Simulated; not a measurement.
We look at the surface energy of the MgB2(0001) slab, the mean of its two faces, with the listed reservoirs for the atoms in excess. Reaction: 5 MgB2 (P6/mmm) → cell A + 2 B (R-3m).

Cell A: a slab of MgB2 (P6/mmm) cut along (0001), 13 atoms, hexagonal cell of 3.08 Å (8.2 Å²), symmetry P6/mmm within 0.02 Å, 13.9 Å thick under 16 Å of vacuum, in-plane vectors held at the crystal's; planes from bottom to top: Mg | B2 | Mg | B2 | Mg | B2 | Mg | B2 | Mg; all atoms within 0.5 Å of the crystal's sites, in a cell too small to show a reconstruction; spin state with PBE: run without spin, k-point mesh 11×11×1.
```yaml
crystal:
  lattice:
    - [3.07746, 0.00000, 0.00000]
    - [-1.53873, 2.66516, 0.00000]
    - [0.00000, 0.00000, 30.06531]
  atoms:
    - { symbol: Mg, position: [0.00000, 0.00000, 0.26830] }
    - { symbol: B, position: [0.66667, 0.33333, 0.32418] }
    - { symbol: B, position: [0.33333, 0.66667, 0.32418] }
    - { symbol: Mg, position: [0.00000, 0.00000, 0.38321] }
    - { symbol: B, position: [0.66667, 0.33333, 0.44111] }
    - { symbol: B, position: [0.33333, 0.66667, 0.44111] }
    - { symbol: Mg, position: [0.00000, 0.00000, 0.50000] }
    - { symbol: B, position: [0.66667, 0.33333, 0.55889] }
    - { symbol: B, position: [0.33333, 0.66667, 0.55889] }
    - { symbol: Mg, position: [0.00000, 0.00000, 0.61679] }
    - { symbol: B, position: [0.66667, 0.33333, 0.67582] }
    - { symbol: B, position: [0.33333, 0.66667, 0.67582] }
    - { symbol: Mg, position: [0.00000, 0.00000, 0.73170] }
```

Reference: B (R-3m), 12 atoms in the cell, k-point mesh 8×8×8 on the run's own vectors. Conventional cell: a = 4.8986 Å, b = 4.8986 Å, c = 12.5463 Å, α = 90.00°, β = 90.00°, γ = 120.00°.

Reference: MgB2 (P6/mmm), 3 atoms in the cell, the relaxed perfect crystal repeated, atoms not moved again, k-point mesh 11×11×8 on the run's own vectors.

Computed with an electronic-structure code (plane waves, PAW), the program's default PAW set, cutoff 420 eV. The structures are at rest with PBE, within the held lattices. Neutral cells; Fermi-Dirac smearing of at most 0.05 eV in the solids, energies taken to zero width. A dispersion term (D3(BJ), or D4 for r2SCAN) was computed beside these levels and is taken off wherever the name lacks it. Space groups of crystals are read within 0.01 Å. Static lattices, no vibrational contributions. Cells are local rest points, mostly with their start's symmetry. Values are for these cell sizes.

Question: Estimate the value that PBE returns for this input.

Answer: 1.27 J/m², for 5 MgB2 (P6/mmm) → cell A + 2 B (R-3m).

The program is a first-principles code.
